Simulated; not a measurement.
```yaml
crystal:
  lattice:
    - [5.46981, -0.00004, 0.05343]
    - [8.20455, 13.67491, 0.11177]
    - [2.17405, 1.90497, 30.53521]
  atoms:
    - { symbol: Si, position: [0.04690, 0.06813, 0.04630] }
    - { symbol: Si, position: [0.29085, 0.23502, 0.05093] }
    - { symbol: Si, position: [0.48481, 0.46485, 0.04755] }
    - { symbol: Si, position: [0.70398, 0.65070, 0.04223] }
    - { symbol: Si, position: [0.90984, 0.84795, 0.04282] }
    - { symbol: Si, position: [0.08575, 0.19177, 0.99733] }
    - { symbol: Si, position: [0.58692, 0.23357, 0.98908] }
    - { symbol: Si, position: [0.53721, 0.57611, 0.99432] }
    - { symbol: Si, position: [0.95650, 0.72321, 0.99645] }
    - { symbol: Si, position: [0.83752, 0.03071, 0.99014] }
    - { symbol: Si, position: [0.56028, 0.03315, 0.13806] }
    - { symbol: Si, position: [0.75886, 0.24194, 0.13749] }
    - { symbol: Si, position: [0.96627, 0.43995, 0.13666] }
    - { symbol: Si, position: [0.16729, 0.64274, 0.13575] }
    - { symbol: Si, position: [0.36890, 0.84232, 0.13468] }
    - { symbol: Si, position: [0.67055, 0.14144, 0.09808] }
    - { symbol: Si, position: [0.87276, 0.34797, 0.09099] }
    - { symbol: Si, position: [0.07198, 0.54843, 0.09259] }
    - { symbol: Si, position: [0.29222, 0.74535, 0.09050] }
    - { symbol: Si, position: [0.47433, 0.94810, 0.08641] }
    - { symbol: Si, position: [0.03307, 0.02769, 0.22696] }
    - { symbol: Si, position: [0.24256, 0.22549, 0.22669] }
    - { symbol: Si, position: [0.44856, 0.42552, 0.22613] }
    - { symbol: Si, position: [0.64822, 0.62933, 0.22383] }
    - { symbol: Si, position: [0.84468, 0.82742, 0.22714] }
    - { symbol: Si, position: [0.14926, 0.13241, 0.18195] }
    - { symbol: Si, position: [0.35102, 0.33362, 0.18230] }
    - { symbol: Si, position: [0.55339, 0.53360, 0.18089] }
    - { symbol: Si, position: [0.75771, 0.73741, 0.18011] }
    - { symbol: Si, position: [0.95757, 0.93116, 0.18146] }
    - { symbol: Si, position: [0.50454, 0.01675, 0.31776] }
    - { symbol: Si, position: [0.71552, 0.21304, 0.31861] }
    - { symbol: Si, position: [0.92747, 0.41390, 0.31459] }
    - { symbol: Si, position: [0.14345, 0.61115, 0.31109] }
    - { symbol: Si, position: [0.32014, 0.81605, 0.31677] }
    - { symbol: Si, position: [0.62476, 0.12093, 0.27286] }
    - { symbol: Si, position: [0.83367, 0.31781, 0.27210] }
    - { symbol: Si, position: [0.03490, 0.52024, 0.26874] }
    - { symbol: Si, position: [0.24367, 0.72189, 0.26976] }
    - { symbol: Si, position: [0.42691, 0.92258, 0.27141] }
    - { symbol: Si, position: [0.97215, 0.00223, 0.41179] }
    - { symbol: Si, position: [0.16444, 0.21188, 0.40792] }
    - { symbol: Si, position: [0.40248, 0.40533, 0.40637] }
    - { symbol: Si, position: [0.63374, 0.59786, 0.39874] }
    - { symbol: Si, position: [0.81785, 0.79273, 0.40274] }
    - { symbol: Si, position: [0.09864, 0.10738, 0.36549] }
    - { symbol: Si, position: [0.30163, 0.31162, 0.36241] }
    - { symbol: Si, position: [0.51649, 0.50641, 0.35838] }
    - { symbol: Si, position: [0.74153, 0.70325, 0.35477] }
    - { symbol: Si, position: [0.89627, 0.91111, 0.36188] }
    - { symbol: Si, position: [0.46516, 0.79241, 0.51394] }
    - { symbol: Si, position: [0.52435, 0.23282, 0.50457] }
    - { symbol: Si, position: [0.88234, 0.39492, 0.50240] }
    - { symbol: Si, position: [0.04670, 0.57154, 0.50936] }
    - { symbol: Si, position: [0.42762, 0.61366, 0.50659] }
    - { symbol: Si, position: [0.54420, 0.11652, 0.45544] }
    - { symbol: Si, position: [0.75822, 0.30663, 0.45738] }
    - { symbol: Si, position: [0.98977, 0.49680, 0.44980] }
    - { symbol: Si, position: [0.25810, 0.71748, 0.43927] }
    - { symbol: Si, position: [0.37042, 0.84601, 0.44020] }
    - { symbol: Ru, position: [0.65795, 0.97758, 0.57716] }
    - { symbol: Ru, position: [0.66414, 0.14160, 0.57584] }
    - { symbol: Ru, position: [0.65969, 0.30789, 0.57232] }
    - { symbol: Ru, position: [0.65033, 0.47520, 0.57133] }
    - { symbol: Ru, position: [0.65529, 0.64456, 0.56107] }
    - { symbol: Ru, position: [0.65882, 0.80966, 0.57591] }
    - { symbol: Ru, position: [0.16205, 0.97667, 0.57630] }
    - { symbol: Ru, position: [0.16114, 0.14276, 0.57626] }
    - { symbol: Ru, position: [0.17028, 0.30863, 0.56555] }
    - { symbol: Ru, position: [0.15577, 0.47297, 0.57574] }
    - { symbol: Ru, position: [0.15249, 0.63962, 0.57454] }
    - { symbol: Ru, position: [0.15613, 0.80933, 0.57610] }
    - { symbol: Ru, position: [0.80713, 0.85387, 0.64665] }
    - { symbol: Ru, position: [0.81353, 0.01935, 0.64520] }
    - { symbol: Ru, position: [0.81063, 0.18831, 0.64362] }
    - { symbol: Ru, position: [0.81308, 0.35327, 0.64189] }
    - { symbol: Ru, position: [0.80594, 0.52083, 0.64259] }
    - { symbol: Ru, position: [0.80893, 0.68555, 0.64477] }
    - { symbol: Ru, position: [0.31197, 0.85235, 0.64506] }
    - { symbol: Ru, position: [0.31088, 0.01998, 0.64450] }
    - { symbol: Ru, position: [0.31327, 0.18803, 0.64374] }
    - { symbol: Ru, position: [0.31556, 0.35101, 0.64422] }
    - { symbol: Ru, position: [0.31002, 0.51937, 0.64330] }
    - { symbol: Ru, position: [0.31071, 0.68498, 0.64413] }
    - { symbol: Ru, position: [0.62510, 0.95553, 0.71528] }
    - { symbol: Ru, position: [0.62709, 0.12201, 0.71463] }
    - { symbol: Ru, position: [0.62750, 0.28924, 0.71384] }
    - { symbol: Ru, position: [0.62704, 0.45495, 0.71422] }
    - { symbol: Ru, position: [0.62597, 0.62111, 0.71345] }
    - { symbol: Ru, position: [0.62662, 0.78769, 0.71544] }
    - { symbol: Ru, position: [0.12649, 0.95502, 0.71566] }
    - { symbol: Ru, position: [0.12670, 0.12216, 0.71433] }
    - { symbol: Ru, position: [0.12391, 0.28932, 0.71364] }
    - { symbol: Ru, position: [0.12613, 0.45462, 0.71409] }
    - { symbol: Ru, position: [0.12569, 0.62148, 0.71490] }
    - { symbol: Ru, position: [0.12667, 0.78773, 0.71489] }
    - { symbol: Ru, position: [0.77767, 0.83158, 0.78692] }
    - { symbol: Ru, position: [0.77872, 0.99824, 0.78633] }
    - { symbol: Ru, position: [0.77769, 0.16613, 0.78577] }
    - { symbol: Ru, position: [0.78084, 0.33165, 0.78661] }
    - { symbol: Ru, position: [0.77959, 0.49834, 0.78626] }
    - { symbol: Ru, position: [0.77814, 0.66448, 0.78651] }
    - { symbol: Ru, position: [0.27842, 0.83141, 0.78632] }
    - { symbol: Ru, position: [0.27701, 0.99880, 0.78632] }
    - { symbol: Ru, position: [0.27915, 0.16591, 0.78589] }
    - { symbol: Ru, position: [0.27851, 0.33142, 0.78678] }
    - { symbol: Ru, position: [0.27990, 0.49846, 0.78520] }
    - { symbol: Ru, position: [0.28079, 0.66435, 0.78683] }
    - { symbol: Ru, position: [0.59096, 0.93419, 0.85598] }
    - { symbol: Ru, position: [0.59478, 0.09985, 0.85563] }
    - { symbol: Ru, position: [0.59152, 0.26909, 0.85716] }
    - { symbol: Ru, position: [0.60072, 0.43312, 0.85709] }
    - { symbol: Ru, position: [0.59532, 0.60010, 0.85725] }
    - { symbol: Ru, position: [0.59220, 0.76586, 0.85683] }
    - { symbol: Ru, position: [0.08927, 0.93383, 0.85773] }
    - { symbol: Ru, position: [0.09539, 0.10099, 0.85577] }
    - { symbol: Ru, position: [0.09545, 0.26757, 0.85817] }
    - { symbol: Ru, position: [0.09480, 0.43367, 0.85666] }
    - { symbol: Ru, position: [0.09265, 0.60134, 0.85707] }
    - { symbol: Ru, position: [0.09162, 0.76604, 0.85677] }
    - { symbol: Ru, position: [0.74350, 0.81091, 0.92578] }
    - { symbol: Ru, position: [0.73951, 0.97783, 0.92631] }
    - { symbol: Ru, position: [0.74706, 0.14365, 0.92428] }
    - { symbol: Ru, position: [0.76067, 0.31045, 0.93071] }
    - { symbol: Ru, position: [0.74709, 0.47857, 0.92687] }
    - { symbol: Ru, position: [0.74851, 0.64413, 0.92698] }
    - { symbol: Ru, position: [0.24586, 0.81031, 0.92486] }
    - { symbol: Ru, position: [0.23554, 0.97915, 0.92614] }
    - { symbol: Ru, position: [0.25337, 0.14241, 0.92531] }
    - { symbol: Ru, position: [0.23924, 0.31337, 0.93019] }
    - { symbol: Ru, position: [0.25275, 0.47936, 0.92350] }
    - { symbol: Ru, position: [0.23985, 0.64526, 0.93133] }
    - { symbol: Te, position: [0.83733, 0.88076, 0.50629] }
    - { symbol: Te, position: [0.16067, 0.07760, 0.50012] }
    - { symbol: Te, position: [0.36779, 0.85681, 0.99691] }
    - { symbol: Te, position: [0.14973, 0.42934, 0.00208] }
```

The first 60 atoms are the substrate (Si), the rest the film (Ru).

The numbers are results of PBE (plane waves to 420 eV, PAW), not measurements. No spin–orbit coupling; the runs are not spin-polarised. Its k-point mesh 6×2×1, Fermi–Dirac width 0.05 eV.

Task: Describe the bonding at the interfaces and give the barriers.

Result: A periodic stack without vacuum, hcp Ru (0 0 1) on silicon (0 0 1), 2 Te added to 5 surface sites at each interface (film strained to the substrate, started from cuts of the bulks and a machine-learned relaxation; slabs Si60 and Ru72Te4, which can lie off the formulas): substrate slab Si60, film Ru72Te4, surface cells [[0, -1], [5, 1]] and [[2, 2], [0, 6]], film strained by -3.3 and +0.5 %, outermost planes Si/Si and Ru/Ru as cut, which need not be the usual terminations and can put a slab off its formula.
- interface area: 74.8 Å²
- period: 30.51 Å
- heights between the nearest atoms of the two slabs at the two interfaces: -0.42 and -0.40 Å
- Ru–Si contacts across the interfaces within 1.22 times the sum of covalent radii: 30, mean 2.54 Å
- Si–Te contacts across the interfaces within 1.22 times the sum of covalent radii: 9, mean 2.85 Å
- hole barrier (PBE, at the middle of a substrate layer that carries a field): 0.25 eV
- electron barrier (PBE, at the middle of a substrate layer that carries a field): 0.36 eV
- slope of the mean potential energy in the substrate: -1.2 MV/cm × e
